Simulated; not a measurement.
Surface: Si(100) 2x1 dimer surface, one row of 4 dimers, 5 layers, bottom layer H-capped and fixed, every top atom capped by H; cell 7.7 x 15.3 Å; two neighbouring H replaced by OH; about 5 Å thick over the host's atoms, 24 atoms held; the lower dihydride is canted and the layers over it are shifted sideways by a few tenths of an Å, alike in all states. Method: PBE-D3(BJ) (plane waves to 420 eV, PAW). Sampling: 2x1x1 k points. Some slab states were started with spin and the others were run without it. No Hubbard U. A thicker slab, a larger cell or a denser mesh can move such energies by a tenth of an eV or more. No zero-point or entropy terms are included. Each state was relaxed from one prepared geometry.

One MoCl5 a cell is brought to Si(100)-2x1:H with two OH. Relaxed result near the molecule:

```csv
atom,x (Å),y (Å),z (Å)
H(30),8.794,4.443,9.024
H(31),4.600,4.437,9.031
H(60),8.798,12.138,9.019
H(61),4.606,12.140,9.031
O(62),4.160,8.294,9.193
H(63),3.205,8.376,9.538
O(64),9.297,8.371,9.208
H(65),8.520,8.836,9.597
Mo(a0),5.639,8.118,10.700
Cl(a1),6.625,6.695,9.119
Cl(a2),4.394,9.706,11.800
Cl(a3),7.280,7.993,12.251
Cl(a4),6.693,9.920,9.499
Cl(a5),4.454,6.336,11.526
```

What is the adsorption energy against the free MoCl5 and the slab before, and how much of it is dispersion?

-1.36 eV (negative: bound); the D3 term gives -0.99 eV of it, the free MoCl5 being spin-polarised. Bonds to the surface: O(62)-Mo(a0) 2.12 Å.

Here MoCl5 is the monomer.
